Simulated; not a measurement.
Consider the following.

End structure of the (10-12) surface of hcp Cd in its 1x1 cell, outermost plane spacing 0.64 Å in the ideal cut (one of several cuts of this face):

```xyz
12
Lattice="3.0350 0.0000 0.0000 0.0000 7.7632 0.0000 0.0000 0.0000 26.5000" Properties=species:S:1:pos:R:3 pbc="T T T"
Cd     1.5175     0.7224     8.7056
Cd     1.5175     3.6137     8.6490
Cd     0.0000     6.0463     9.4808
Cd     0.0000     2.1914    11.2405
Cd     1.5175     4.6594    11.9892
Cd     1.5175    -0.1813    12.1064
Cd     0.0000     3.2491    14.3936
Cd     0.0000     6.1716    14.5108
Cd     1.5175     0.8764    15.2595
Cd     1.5175     4.7848    17.0192
Cd     0.0000     7.2174    17.8510
Cd     0.0000     2.3454    17.7944
```

Slab: 12 atoms, 10.3 Å thick at the start (thin: gaps and levels are the slab's own); k 12x5x1, smearing 0.1 eV, dipole-corrected; single point; on the structure that PBE left under its start's symmetry (the relaxation rearranged the planes through the whole slab, so no bulk-like middle is left, and the surface energy and work function are those of this rebuilt thin slab, not of a (10-12) face on bulk Cd); no spin, no spin-orbit, no U.

Give the surface energy (mean of both faces) at the level r2SCAN, at the PBE geometry.

0.48 J/m²

What work function of the top face does r2SCAN, at the PBE geometry give?

3.87 eV
